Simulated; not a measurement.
ZrS2, response to strain

The parent structure is ZrS2 in the CdI2 type structure (space group P-3m1, No. 164; layered, stacked along the Cartesian z axis).

```
ZrS2
1.0
    3.63482     0.00000     0.00000
   -1.81741     3.14785     0.00000
    0.00000     0.00000     5.71966
Zr S
1 2
Direct
  0.00000   0.00000   0.00000
  0.33333   0.66667   0.25534
  0.66667   0.33333   0.74466
```

Cartesian axes are those of the cell as printed.

Strains are applied to the cell and any free atomic positions relax; under biaxial strain the out-of-plane vector relaxes too.

Computed with plane-wave PAW DFT at the PBE-D3(BJ) level (unnamed code 420 eV), spin-orbit coupling left out.

```csv
variant,volume per atom,band gap,gap character,smallest direct gap
base,21.81 Å³,0.66 eV,"indirect, Γ → L",1.41 eV
"biaxial strain −0.84 %, plane normal [001], relaxed out of plane",[?],[?],"indirect, Γ → L",[?]
"biaxial strain +2.31 %, plane normal [001], relaxed out of plane",22.61 Å³,0.79 eV,"indirect, Γ → L",1.27 eV
uniaxial strain ε_xx = −0.33 %,21.74 Å³,0.64 eV,"indirect, Γ → M₂",1.40 eV
uniaxial strain ε_yy = −2.11 %,21.35 Å³,0.54 eV,"indirect, Γ → L₂",1.37 eV
```

Question: What belongs in the blanks?

Answer: 
- biaxial strain −0.84 %, plane normal [001], relaxed out of plane, volume per atom: 21.52 Å³
- biaxial strain −0.84 %, plane normal [001], relaxed out of plane, band gap: 0.61 eV
- biaxial strain −0.84 %, plane normal [001], relaxed out of plane, smallest direct gap: 1.46 eV

Stability against distortions was not tested. k-point labels follow each cell's own Brillouin zone.
